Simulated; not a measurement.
System: Zr-vacancy pair (Zr on one host Cu site, one Cu site vacant) in fcc Cu (neutral cell). The step: the Zr atom itself jumps into the vacancy (Zr-vacancy distance between ideal sites 2.57 Å throughout); the atom moves 1.76 Å along (0.00, 0.34, 0.34) of the unit cell; the moving atom starts with neighbours 4 Cu at 2.58, 2 Cu at 2.67, 4 Cu at 2.78, Cu at 2.93, 2 Cu at 3.26 Å and ends with 4 Cu at 2.58, 2 Cu at 2.67, 4 Cu at 2.78, Cu at 2.93, 2 Cu at 3.26 Å. DFT values are from the program (plane-wave PAW, 420 eV unless said) in a cell of 32 host sites, spin-restricted, static, with no finite-size correction. Forms of the defect that were not tried may lie lower. For the PBE band: the saddle point's order was not checked, and it lies on a symmetry element of the cell, where a band can be held.

| Level | Forward barrier (eV) | Cost of the band or of the saddle's single point |
|---|---|---|
| CHGNet universal potential (has no charge state), its own band | 0.19 | - |
| PBE, a 3×3×3 k-point mesh shifted by half a step, band relaxed | 0.18 | around 110 core-minutes (rough) |
| PBE, a 5×5×5 k-point mesh shifted by half a step, same geometries | 0.19 | around 23 core-minutes (rough) |
| r2SCAN at 500 eV, a 3×3×3 k-point mesh shifted by half a step, same geometries | 0.18 | about 16 core-minutes (a rough figure) |

The program is a quantum-chemistry and plane-wave code.
